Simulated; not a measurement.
## NaMgF3 with two functionals, pressure −2 GPa

The reference is NaMgF₃ in the cubic perovskite structure (space group Pm-3m, No. 221; a = 3.955 Å; a cell from a computed database, its experimental status unchecked).

(Cell as relaxed with PBE.)

Levels (PAW): PBE (420 eV, scalar-relativistic without spin-orbit coupling); r2SCAN (500 eV, scalar-relativistic without spin-orbit coupling).

Each level relaxes its own structure.

```csv
base,PBE,r2SCAN
volume per atom,12.37 Å³,11.75 Å³
lattice parameter a,3.955 Å,3.887 Å
band gap,5.92 eV,7.07 eV
```

It is then changed as follows: a negative pressure, −2 GPa.

| quantity | PBE | r2SCAN |
|---|---|---|
| shortest interatomic distance | 1.998 Å | 1.961 Å |
| mean gap deformation potential ΔEg/Δln V | -4.6 eV | -4.9 eV |
| electron mass | 0.55 mₑ (at Γ) | 0.56 mₑ (at Γ) |

PBE's shortest interatomic distance lies 0.037 Å above r2SCAN's (1.9 %); PBE's mean gap deformation potential ΔEg/Δln V lies 0.3 eV above r2SCAN's. Neither level is exact; r2SCAN is the comparison here, not a measurement.

Load acts through the strain it causes; cell and atoms are relaxed under it. Masses are band curvatures over ±0.01 Å⁻¹ around the edge. Whether these cells are dynamically stable was not tested. Many cubic perovskites are stable only at high temperature; tilts and polar distortions were not tested.
